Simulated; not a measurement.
A stack in vacuum: TiS2 (1×1) on TiSe2 (1×1), started at parallel, shifted by (1/3,2/3) (TiSe2 octahedral (1T); TiS2 octahedral (1T); facing atoms over hollows or bridges; layers strained to one cell).

The numbers are results of PBE+D3(BJ) (plane waves to 420 eV, PAW), not measurements. No spin–orbit coupling; the runs are not spin-polarised. Its k-point mesh 15×15×1, Fermi–Dirac width 0.05 eV. A dipole correction is on.

Question: Predict its spacing and binding.

Answer: 
* **gap between facing atomic planes**: 2.99 Å
* **step of the vacuum level across the stack (top less bottom)**: +0.42 eV
* **in-plane strain of TiS2 against the same sheet relaxed alone**: +3.3 %
* **interaction energy of the frozen layers**: -27.0 meV/Å²
* **interaction energy without the D3 term at this geometry**: +3.9 meV/Å²
* **work functions of the lower and upper faces**: 5.37 and 5.78 eV
